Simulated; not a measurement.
**ZnSe under a change: Li interstitial (started 2.45 Å from the nearest host atom), symmetric start**

Take an 8-atom supercell of ZnSe in the zinc blende structure (space group F-43m, No. 216; a = 5.666 Å) at its relaxed geometry as the base.

One thing is altered: a neutral Li interstitial (started 2.45 Å from the nearest host atom), symmetric start, atoms relaxed at fixed cell.

The values are results of r2SCAN, no spin-orbit coupling, earlier PAW set, not measurements. Γ-centred 4×4×4 mesh, Fermi–Dirac width 0.01 eV.

| quantity | base | changed | shift |
|---|---|---|---|
| pressure | 0.0 GPa | 5.6 GPa | +5.6 GPa |
| largest displacement of a host atom from its site in the perfect cell | – | 0.02 Å | – |
| final site of the added atom | – | 4 Se at 2.47 Å (tetrahedral) | – |

Final structure:

```yaml
crystal:
  lattice:
    - [-5.66608, 0.00000, 0.00000]
    - [0.00000, 0.00000, 5.66608]
    - [0.00000, 5.66608, 0.00000]
  atoms:
    - { symbol: Se, position: [0.25217, 0.74783, 0.75217] }
    - { symbol: Se, position: [0.74783, 0.74783, 0.24783] }
    - { symbol: Se, position: [0.74783, 0.25217, 0.75217] }
    - { symbol: Se, position: [0.25217, 0.25217, 0.24783] }
    - { symbol: Zn, position: [0.00000, 0.00000, 0.00000] }
    - { symbol: Zn, position: [0.50000, 0.00000, 0.50000] }
    - { symbol: Zn, position: [0.50000, 0.50000, 0.00000] }
    - { symbol: Zn, position: [0.00000, 0.50000, 0.50000] }
    - { symbol: Li, position: [0.00000, 0.00000, 0.50000] }
```

Other magnetic orders, which the real material may have, were not ruled out. The cell is small, so the values are those of an ordered compound at a high defect concentration; dilute-limit values will differ. The mesh was chosen for an insulator and is coarse for the gapless case. The defect started on the symmetric site and kept its symmetry, so it may sit on a saddle. Seeded moments were not kept for Li interstitial (started 2.45 Å from the nearest host atom). The defect cell is spin-polarised and ends with 0.2 μB, a fractional moment that hangs on the mesh and smearing.
